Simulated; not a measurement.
# SrSnO3 (I4/mcm, No. 140, 10 atoms in the cell; start mp-12867; a measured phase of this formula has another space group)

Method: PBEsol (PAW).

Run with plane-wave cutoff 520 eV, 8×8×8 k mesh, Fermi–Dirac smearing 0.01 eV, scalar-relativistic PAW data made under PBE.

Cell (relaxed at this level):

```yaml
crystal:
  lattice:
    - [-2.83014, 2.83014, 4.12063]
    - [2.83014, -2.83014, 4.12063]
    - [2.83014, 2.83014, -4.12063]
  atoms:
    - { symbol: Sr, position: [0.75000, 0.25000, 0.50000] }
    - { symbol: Sr, position: [0.25000, 0.75000, 0.50000] }
    - { symbol: Sn, position: [0.00000, 0.00000, 0.00000] }
    - { symbol: Sn, position: [0.50000, 0.50000, 0.00000] }
    - { symbol: O, position: [0.30758, 0.80758, 0.11516] }
    - { symbol: O, position: [0.69242, 0.19242, 0.88484] }
    - { symbol: O, position: [0.80758, 0.69242, 0.50000] }
    - { symbol: O, position: [0.19242, 0.30758, 0.50000] }
    - { symbol: O, position: [0.25000, 0.25000, 0.00000] }
    - { symbol: O, position: [0.75000, 0.75000, 0.00000] }
```

```yaml
band_gap: 1.89 eV (on the SCF k mesh)
```

Note: the relaxation could not lower the start's symmetry, so the cell can be a saddle point above a distorted one.

Spin–orbit coupling is not included.

A start named mp-… is a Materials Project structure, which need not be a measured phase.
